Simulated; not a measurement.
Given:

```xyz
6
Lattice="4.5503 0.0000 0.0000 0.0000 4.5503 0.0000 0.0000 0.0000 2.8100" Properties=species:S:1:pos:R:3 pbc="T T T"
V      0.0000     0.0000     1.4050
V      2.2752     2.2752     0.0000
O      1.3620     1.3620     1.4050
O      3.1883     3.1883     1.4050
O      3.6372     0.9131     0.0000
O      0.9131     3.6372     0.0000
```

Spin-polarised, with starting moments of sign V+ V+ O0 O0 O0 O0.

Method: Kohn–Sham DFT with the PBEsol functional, run with PAW and 420 eV plane waves, scalar-relativistic without spin-orbit coupling, earlier PAW set. k-mesh 10×10×17 (Γ-centred); smearing 0.05 eV (Fermi–Dirac).

Task: Predict the band gap and largest site moment.

Result: The band gap is zero. The largest site moment is 0.80 μB.

The magnetic state is the one reached from the starting moments; the real material's order can differ, and small cells can't hold many antiferromagnetic ones. Load acts through the strain it causes; cell and atoms are relaxed under it. Stability against distortions was not tested. No Hubbard U is applied, and correlation can decide whether such a compound is a metal. The cell was made from VO2 in the rutile structure (space group P4_2/mnm, No. 136; ferromagnetic) by this change: pressure −2 GPa.
